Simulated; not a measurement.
A periodic model of molten Si₃₀N₄₀Na: The frame is taken from the liquid, at a set temperature of 3300 K (mean kinetic temperature of the stretch 3376 K), run with the CHGNet potential and a short-range wall. N atoms were pushed apart under 1.9 Å during the dynamics, to hinder bonds among them. The volume is set by the preparation, not predicted. It is a model cell: composition and starting density were chosen by hand, and all elements were melted together. Levels lie close to the Fermi energy in this frame, and no moments were tried. The stretch lasted under a few ps.

```yaml
crystal:
  lattice:
    - [9.29738, 0.00000, 0.00000]
    - [0.00000, 9.29738, 0.00000]
    - [0.00000, 0.00000, 9.29738]
  atoms:
    - { symbol: Si, position: [0.45434, 0.47270, 0.76199] }
    - { symbol: Si, position: [0.01996, 0.50529, 0.01069] }
    - { symbol: Si, position: [0.76918, 0.97178, 0.47347] }
    - { symbol: Si, position: [0.68352, 0.65057, 0.29182] }
    - { symbol: Si, position: [0.06290, 0.20418, 0.21464] }
    - { symbol: Si, position: [0.68662, 0.94278, 0.94031] }
    - { symbol: Si, position: [0.69337, 0.46132, 0.47971] }
    - { symbol: Si, position: [0.27632, 0.09099, 0.08734] }
    - { symbol: Si, position: [0.63459, 0.16601, 0.31760] }
    - { symbol: Si, position: [0.81557, 0.74401, 0.70824] }
    - { symbol: Si, position: [0.39984, 0.56781, 0.44059] }
    - { symbol: Si, position: [0.17794, 0.70178, 0.63353] }
    - { symbol: Si, position: [0.05457, 0.06712, 0.58259] }
    - { symbol: Si, position: [0.20758, 0.23364, 0.78228] }
    - { symbol: Si, position: [0.25487, 0.96361, 0.39978] }
    - { symbol: Si, position: [0.46627, 0.74013, 0.22844] }
    - { symbol: Si, position: [0.89902, 0.96957, 0.14266] }
    - { symbol: Si, position: [0.90768, 0.17177, 0.90977] }
    - { symbol: Si, position: [0.23705, 0.39267, 0.25993] }
    - { symbol: Si, position: [0.33153, 0.53453, 0.97057] }
    - { symbol: Si, position: [0.50666, 0.78907, 0.60912] }
    - { symbol: Si, position: [0.36809, 0.11116, 0.55979] }
    - { symbol: Si, position: [0.92886, 0.52774, 0.74219] }
    - { symbol: Si, position: [0.98776, 0.48116, 0.45601] }
    - { symbol: Si, position: [0.63499, 0.59168, 0.90853] }
    - { symbol: Si, position: [0.56354, 0.22647, 0.98193] }
    - { symbol: Si, position: [0.55658, 0.41434, 0.18934] }
    - { symbol: Si, position: [0.74631, 0.28524, 0.65123] }
    - { symbol: Si, position: [0.20415, 0.77149, 0.92173] }
    - { symbol: Si, position: [0.40897, 0.99387, 0.80641] }
    - { symbol: N, position: [0.68511, 0.79379, 0.54878] }
    - { symbol: N, position: [0.01246, 0.85962, 0.10303] }
    - { symbol: N, position: [0.99613, 0.68256, 0.67729] }
    - { symbol: N, position: [0.73570, 0.20389, 0.84942] }
    - { symbol: N, position: [0.32661, 0.95719, 0.22706] }
    - { symbol: N, position: [0.21894, 0.18498, 0.60604] }
    - { symbol: N, position: [0.26547, 0.23968, 0.19069] }
    - { symbol: N, position: [0.98669, 0.38873, 0.87377] }
    - { symbol: N, position: [0.92738, 0.38237, 0.60629] }
    - { symbol: N, position: [0.27048, 0.46409, 0.80287] }
    - { symbol: N, position: [0.37748, 0.46551, 0.15670] }
    - { symbol: N, position: [0.08030, 0.07454, 0.37970] }
    - { symbol: N, position: [0.77203, 0.84582, 0.25620] }
    - { symbol: N, position: [0.46587, 0.18089, 0.38874] }
    - { symbol: N, position: [0.40008, 0.60008, 0.61527] }
    - { symbol: N, position: [0.24166, 0.45572, 0.43345] }
    - { symbol: N, position: [0.63326, 0.42471, 0.65792] }
    - { symbol: N, position: [0.16123, 0.62538, 0.01474] }
    - { symbol: N, position: [0.57500, 0.25770, 0.15144] }
    - { symbol: N, position: [0.75544, 0.56431, 0.78128] }
    - { symbol: N, position: [0.44616, 0.66282, 0.91653] }
    - { symbol: N, position: [0.89406, 0.96229, 0.60855] }
    - { symbol: N, position: [0.75444, 0.29700, 0.42213] }
    - { symbol: N, position: [0.13254, 0.58177, 0.45156] }
    - { symbol: N, position: [0.49938, 0.02738, 0.98332] }
    - { symbol: N, position: [0.04807, 0.11353, 0.82692] }
    - { symbol: N, position: [0.14420, 0.91848, 0.02913] }
    - { symbol: N, position: [0.16144, 0.90014, 0.57737] }
    - { symbol: N, position: [0.48267, 0.97459, 0.62743] }
    - { symbol: N, position: [0.31033, 0.14977, 0.92339] }
    - { symbol: N, position: [0.70139, 0.97048, 0.29537] }
    - { symbol: N, position: [0.92364, 0.16093, 0.11102] }
    - { symbol: N, position: [0.03813, 0.38987, 0.27790] }
    - { symbol: N, position: [0.37724, 0.75542, 0.39927] }
    - { symbol: N, position: [0.69013, 0.78310, 0.86054] }
    - { symbol: N, position: [0.49420, 0.32080, 0.84493] }
    - { symbol: N, position: [0.66722, 0.56729, 0.12094] }
    - { symbol: N, position: [0.82330, 0.58519, 0.36796] }
    - { symbol: N, position: [0.22740, 0.86347, 0.75937] }
    - { symbol: N, position: [0.58054, 0.51962, 0.35123] }
    - { symbol: Na, position: [0.00266, 0.82864, 0.42425] }
```

All values below come from PBE, scalar-relativistic without spin-orbit coupling (plane waves to 420 eV, PAW). Sampling: the zone centre alone; Fermi-Dirac width 0.1 eV; no spin polarisation, though the count of electrons is odd. One k-point is coarse where levels lie close to the Fermi energy, as here: forces can move by some tenths of an eV/Å on a denser mesh.

### Question
What static pressure (without the ions' kinetic part) does the frame have on this sampling and cutoff?

### Answer
3.76 GPa

### Question
Give the forces on the atoms.

### Answer

```json
[
 {"atom": "Si1", "Fx": "0.61", "Fy": "-0.06", "Fz": "-3.58"},
 {"atom": "Si2", "Fx": "-1.35", "Fy": "0.04", "Fz": "1.42"},
 {"atom": "Si3", "Fx": "-2.12", "Fy": "-1.98", "Fz": "3.15"},
 {"atom": "Si4", "Fx": "3.23", "Fy": "5.70", "Fz": "-4.82"},
 {"atom": "Si5", "Fx": "0.40", "Fy": "1.34", "Fz": "5.47"},
 {"atom": "Si6", "Fx": "-0.26", "Fy": "1.82", "Fz": "2.48"},
 {"atom": "Si7", "Fx": "2.63", "Fy": "0.01", "Fz": "-0.64"},
 {"atom": "Si8", "Fx": "0.93", "Fy": "-4.69", "Fz": "2.23"},
 {"atom": "Si9", "Fx": "-0.77", "Fy": "0.37", "Fz": "1.37"},
 {"atom": "Si10", "Fx": "-3.54", "Fy": "3.19", "Fz": "-0.62"},
 {"atom": "Si11", "Fx": "-1.16", "Fy": "0.86", "Fz": "-1.39"},
 {"atom": "Si12", "Fx": "0.91", "Fy": "1.20", "Fz": "-1.54"},
 {"atom": "Si13", "Fx": "0.32", "Fy": "-1.32", "Fz": "0.67"},
 {"atom": "Si14", "Fx": "-1.88", "Fy": "0.91", "Fz": "3.95"},
 {"atom": "Si15", "Fx": "0.00", "Fy": "-0.51", "Fz": "-1.25"},
 {"atom": "Si16", "Fx": "-3.57", "Fy": "4.51", "Fz": "-0.14"},
 {"atom": "Si17", "Fx": "-7.23", "Fy": "2.85", "Fz": "0.72"},
 {"atom": "Si18", "Fx": "-0.68", "Fy": "2.53", "Fz": "1.57"},
 {"atom": "Si19", "Fx": "-1.77", "Fy": "3.11", "Fz": "0.93"},
 {"atom": "Si20", "Fx": "-2.64", "Fy": "-1.22", "Fz": "2.74"},
 {"atom": "Si21", "Fx": "0.13", "Fy": "-1.05", "Fz": "-2.55"},
 {"atom": "Si22", "Fx": "5.18", "Fy": "-0.44", "Fz": "-6.79"},
 {"atom": "Si23", "Fx": "0.68", "Fy": "-7.41", "Fz": "1.52"},
 {"atom": "Si24", "Fx": "-4.90", "Fy": "-2.23", "Fz": "-4.40"},
 {"atom": "Si25", "Fx": "-0.58", "Fy": "3.95", "Fz": "5.10"},
 {"atom": "Si26", "Fx": "0.09", "Fy": "-3.56", "Fz": "-6.61"},
 {"atom": "Si27", "Fx": "-0.63", "Fy": "11.21", "Fz": "0.90"},
 {"atom": "Si28", "Fx": "1.72", "Fy": "-2.24", "Fz": "0.32"},
 {"atom": "Si29", "Fx": "0.47", "Fy": "3.93", "Fz": "1.37"},
 {"atom": "Si30", "Fx": "-1.80", "Fy": "0.07", "Fz": "3.00"},
 {"atom": "N31", "Fx": "0.68", "Fy": "-0.52", "Fz": "1.24"},
 {"atom": "N32", "Fx": "8.11", "Fy": "-3.24", "Fz": "-2.93"},
 {"atom": "N33", "Fx": "-1.53", "Fy": "0.13", "Fz": "1.22"},
 {"atom": "N34", "Fx": "0.25", "Fy": "-0.82", "Fz": "0.02"},
 {"atom": "N35", "Fx": "0.28", "Fy": "0.05", "Fz": "-1.95"},
 {"atom": "N36", "Fx": "-2.39", "Fy": "1.80", "Fz": "2.42"},
 {"atom": "N37", "Fx": "-3.47", "Fy": "-4.47", "Fz": "-1.89"},
 {"atom": "N38", "Fx": "0.44", "Fy": "1.14", "Fz": "1.08"},
 {"atom": "N39", "Fx": "-0.34", "Fy": "2.15", "Fz": "0.50"},
 {"atom": "N40", "Fx": "-1.03", "Fy": "-2.27", "Fz": "0.23"},
 {"atom": "N41", "Fx": "-0.38", "Fy": "2.64", "Fz": "-1.54"},
 {"atom": "N42", "Fx": "-0.74", "Fy": "0.49", "Fz": "-0.96"},
 {"atom": "N43", "Fx": "2.56", "Fy": "0.18", "Fz": "-1.71"},
 {"atom": "N44", "Fx": "-0.25", "Fy": "-0.05", "Fz": "3.21"},
 {"atom": "N45", "Fx": "2.28", "Fy": "2.55", "Fz": "3.56"},
 {"atom": "N46", "Fx": "2.93", "Fy": "2.04", "Fz": "0.26"},
 {"atom": "N47", "Fx": "-2.94", "Fy": "0.38", "Fz": "-3.99"},
 {"atom": "N48", "Fx": "0.85", "Fy": "-1.79", "Fz": "0.07"},
 {"atom": "N49", "Fx": "3.25", "Fy": "-6.94", "Fz": "0.82"},
 {"atom": "N50", "Fx": "4.76", "Fy": "1.08", "Fz": "-1.20"},
 {"atom": "N51", "Fx": "1.39", "Fy": "-1.03", "Fz": "-0.74"},
 {"atom": "N52", "Fx": "-0.78", "Fy": "0.89", "Fz": "-1.01"},
 {"atom": "N53", "Fx": "-1.09", "Fy": "-3.45", "Fz": "-0.77"},
 {"atom": "N54", "Fx": "3.05", "Fy": "1.72", "Fz": "2.32"},
 {"atom": "N55", "Fx": "4.83", "Fy": "-1.38", "Fz": "-2.26"},
 {"atom": "N56", "Fx": "2.19", "Fy": "0.38", "Fz": "-3.86"},
 {"atom": "N57", "Fx": "-2.34", "Fy": "-0.87", "Fz": "1.69"},
 {"atom": "N58", "Fx": "-0.16", "Fy": "-0.85", "Fz": "-3.37"},
 {"atom": "N59", "Fx": "-0.71", "Fy": "0.79", "Fz": "3.01"},
 {"atom": "N60", "Fx": "-1.50", "Fy": "0.76", "Fz": "-4.81"},
 {"atom": "N61", "Fx": "-2.26", "Fy": "4.60", "Fz": "2.27"},
 {"atom": "N62", "Fx": "-0.92", "Fy": "-1.77", "Fz": "-1.87"},
 {"atom": "N63", "Fx": "1.57", "Fy": "-1.29", "Fz": "-1.00"},
 {"atom": "N64", "Fx": "1.15", "Fy": "-1.30", "Fz": "0.25"},
 {"atom": "N65", "Fx": "0.83", "Fy": "1.28", "Fz": "-1.26"},
 {"atom": "N66", "Fx": "0.41", "Fy": "-0.20", "Fz": "2.82"},
 {"atom": "N67", "Fx": "-0.89", "Fy": "-2.90", "Fz": "-4.14"},
 {"atom": "N68", "Fx": "4.52", "Fy": "-3.80", "Fz": "5.93"},
 {"atom": "N69", "Fx": "3.21", "Fy": "-1.67", "Fz": "2.37"},
 {"atom": "N70", "Fx": "-7.66", "Fy": "-3.27", "Fz": "3.32"},
 {"atom": "Na71", "Fx": "-0.61", "Fy": "-2.05", "Fz": "-1.89"}
]
```
(forces in eV/Å)
